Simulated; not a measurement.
**CdS: strain along the normal**

CdS (wurtzite, P6_3mc, 24.705 Å³/atom and stress up to 0.01 GPa in the relaxed cell, c along z) under an equal strain ε in the (0001) plane with the normal axis free, as in a coherent film. PBEsol in a plane-wave DFT program (PAW, default set), 420 eV, 9×9×5 Γ-centred mesh, Fermi-Dirac smearing 0.05 eV; ions are relaxed, or left where forces stay under 0.02 eV/Å, within the symmetry of each cell.

Here s stands for strain and y for normal strain.

```csv
strain (%),normal strain (%)
-1.20,1.15
-0.60,0.59
0.00,0.00
0.60,-0.56
1.20,-1.13
3.00,?
```

Taking a straight line for y over the 5 complete rows: Means: s 0, y 0.010. About the means, the sum of products is -3.4260 and the sum of squares of s is 3.6000; the slope is their ratio. Least squares gives y = 0.010 - 0.9517·s. Residuals (row less fit): -0.002, 0.009, -0.010, 0.001, 0.002; standard error 0.008 (degrees of freedom: 3). The slope, -0.952 ± 0.004, is the elastic response of the normal axis, −2C13/C33.

**Question.** Predict the withheld y at s = 3.00 from the fit, and compare with the calculation.

**Answer.** y = 0.010 - 0.9517 × 3.0 = -2.845%. The calculation gives -2.88%, 0.035% below the prediction (0.9 % of the range of y in the table with this row filled in). The row lies outside the fitted rows, so this is an extrapolation. From the scatter of the fitted rows alone, a prediction at this place has a standard error of 0.015%, so the miss is 2.3 times that.

A polynomial of degree 2 through the 10 other runs of the series gives -2.87 there, much closer to the calculated -2.88 than the straight line, so a slight smooth curvature can account for most of the miss. Rows are the converged runs of the series near zero and its far end; series whose fitted rows scatter by over a few per cent of the range, as at a crossing or softening among them, aren't shown in this form, nor equations of state whose B0' disagrees with the runs' pressures. Most that stay on the fit to the last digits aren't either.
